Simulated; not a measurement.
## Pulling apart hcp Re on a (11-20) plane

A periodic column of 18 atoms of hcp Re on a (11-20) plane, 12.5 Å high with a cross-section of 21.54 Å², is opened rigidly by δ between two planes (Re and Re) that lie 1.39 Å apart in the crystal; no atom relaxes. E is the energy per area over the closed crystal. It reaches 7.07 J/m² at δ = 3.5 Å and 7.222 J/m² at 7 Å, which is taken as W, the work of separation into unrelaxed faces. Rose's binding relation, made for metals, has E = W·[1 - (1 + t)·exp(-t)] with t = δ/λ, so each row gives a t, and t should be a line through zero in δ. At large t a small error in W moves t much: 1 % in W is about 0.05 at t = 3. Method: PBE (plane waves to 420 eV, PAW). All rows share a 9×9×4 k mesh and Fermi-Dirac smearing of 0.1 eV (energies taken to zero smearing), without spin polarisation or spin-orbit coupling.

| δ (Å) | t | E (J/m²) |
|---|---|---|
| 0.30 | 0.49 | 0.640 |
| 0.45 | 0.74 | 1.216 |
| 0.60 | 0.98 | 1.844 |
| 0.80 | 1.29 | 2.669 |
| 1.00 | 1.59 | 3.412 |
| 1.70 | ? | ? |

Q: Using a straight line, estimate the missing t at δ = 1.70 from the other rows, showing the fit.

A: With u = δ - 0.63, the rows have u = -0.33000, -0.18000, -0.03000, 0.17000, 0.37000. Means: u 0, t 1.018. About the means, the sum of products is 0.48330 and the sum of squares of u is 0.30800; the slope is their ratio. Least squares gives t = 1.018 + 1.569·u. Residuals (row less fit): -0.010, 0.004, 0.009, 0.005, -0.009; standard error 0.010 (degrees of freedom: 3). The slope gives λ = 0.64 Å, and the line's value at δ = 0 is 0.03, where the relation has zero. The relation's largest opening stress is W/(e·λ) = 7.222/(2.718 × 0.64) × 10 = 42 GPa; the steepest step between computed openings has 42 GPa. At the withheld row, u = 1.07000, so t = 1.018 + 1.569 × 1.07000 = 2.697. The calculation gives 2.64, 0.057 below the prediction (2.7 % of the range of t in the table). The row lies outside the fitted rows, so this is an extrapolation.

 Openings of 0.15, 1.3, 2.2 and 2.8 Å were run too and aren't shown. Only series are tabulated where E rises all the way to W of 0.6 J/m² or more and the shown t lie near a line through zero, so the table doesn't show how often the relation holds.

In energy, the predicted t means E = 7.222 × [1 - (1 + 2.70)·exp(-2.70)] = 5.43 J/m², against 5.34 J/m² from the run.

Each row is one calculation, so residuals can be the form's limits or numerical noise.
